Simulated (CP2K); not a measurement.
## Short convergence ladders for BaGaSnH (P3m1, 4 atoms in the cell)

```
CELL_PARAMETERS angstrom
      4.63239     0.00000     0.00000
     -2.31619     4.01176     0.00000
      0.00000     0.00000     5.42507
ATOMIC_POSITIONS crystal
  Ba 0.33333 0.66667 0.00907
  Ga 0.00000 0.00000 0.41329
  Sn 0.66667 0.33333 0.54075
  H  0.00000 0.00000 0.08981
```

Base method: LDA (Pade form), GPW, DZVP-MOLOPT-SR-GTH basis, GTH-PADE potentials (GTH_POTENTIALS) (CP2K 2026.2).

Base settings: CUTOFF = 600 Ry; REL_CUTOFF = 40 Ry; SMEAR/METHOD = FERMI_DIRAC; ELECTRONIC_TEMPERATURE = 1160.45 K; KPOINTS/SCHEME = MONKHORST-PACK 3 3 2; GAMMA_CENTERED = T; XC_FUNCTIONAL = PADE; Ba/BASIS_SET = DZVP-MOLOPT-SR-GTH-q10; Ba/POTENTIAL = GTH-PADE-q10; Ga/BASIS_SET = DZVP-MOLOPT-SR-GTH-q13.

**Shifted k-point meshes**

In this ladder: GAMMA_CENTERED = default.

Only quantities that move along the ladder and can be compared are tabulated.

```csv
KPOINTS/SCHEME,free energy less the last step's (meV/atom),pressure (GPa),largest difference of a force vector from the last step's (eV/Å)
MACDONALD 2 2 1 0 0 0.5,-227.18,-4.73,0.409
MACDONALD 3 3 2 0.1666666667 0.1666666667 0,-10.51,-4.10,0.111
MACDONALD 4 4 3 0 0 0.1666666667,-4.06,-4.07,0.037
MACDONALD 6 6 5 0 0 0.1,-0.87,-4.04,0.005
MACDONALD 7 7 5 0.07142857143 0.07142857143 0.1,-0.36,-4.04,0.003
MACDONALD 9 9 7 0.05555555556 0.05555555556 0.07142857143,0.00,-4.04,0.000
```

Coarsest KPOINTS/SCHEME that holds the free energy within 5 meV/atom of the last step, with all finer ones: MACDONALD 4 4 3 0 0 0.1666666667; the step before is off by 11 meV/atom.

Coarsest KPOINTS/SCHEME that holds the pressure within 0.05 GPa of the last step, with all finer ones: MACDONALD 4 4 3 0 0 0.1666666667; the step before is off by 0.07 GPa.

Coarsest KPOINTS/SCHEME that holds the forces within 0.02 eV/Å of the last step, with all finer ones: MACDONALD 6 6 5 0 0 0.1; the step before is off by 0.037 eV/Å.

**The k-point mesh at a smearing width of 0.3 eV**

In this ladder: ELECTRONIC_TEMPERATURE = 3481.36 K. Moved along: GAMMA_CENTERED.

Only quantities that move along the ladder and can be compared are tabulated.

| KPOINTS/SCHEME | free energy less the last step's (meV/atom) | pressure (GPa) | largest difference of a force vector from the last step's (eV/Å) |
|---|---|---|---|
| MONKHORST-PACK 3 3 2 | 54.36 | -3.27 | 0.083 |
| MONKHORST-PACK 4 4 3 | 12.02 | -3.65 | 0.019 |
| MONKHORST-PACK 5 5 4 | 3.73 | -3.72 | 0.022 |
| MONKHORST-PACK 6 6 5 | 1.14 | -3.76 | 0.014 |
| MONKHORST-PACK 8 8 6 | 0.07 | -3.78 | 0.003 |
| MONKHORST-PACK 9 9 7 | 0.00 | -3.78 | 0.000 |

Coarsest KPOINTS/SCHEME that holds the pressure within 0.05 GPa of the last step, with all finer ones: MONKHORST-PACK 6 6 5; the step before is off by 0.06 GPa.

Coarsest KPOINTS/SCHEME that holds the forces within 0.01 eV/Å of the last step, with all finer ones: MONKHORST-PACK 8 8 6; the step before is off by 0.014 eV/Å.

Coarsest KPOINTS/SCHEME that holds the free energy within 1 meV/atom of the last step, with all finer ones: MONKHORST-PACK 8 8 6; the step before is off by 1.1 meV/atom.

On the base run: the starting cell comes from a database of computed structures (which also holds hypothetical and non-ambient phases and stackings), without a prior relaxation at this level. Its lattice was rescaled by up to half a per cent. One atom was moved a little off its site on purpose. Values carry the incompleteness of an atom-centred basis. In the base run, with a pressure of about -3 GPa the cell is away from its equilibrium volume at this level. Without a gap this mesh is coarse (it stands for a supercell whose shortest vector is 11 Å).
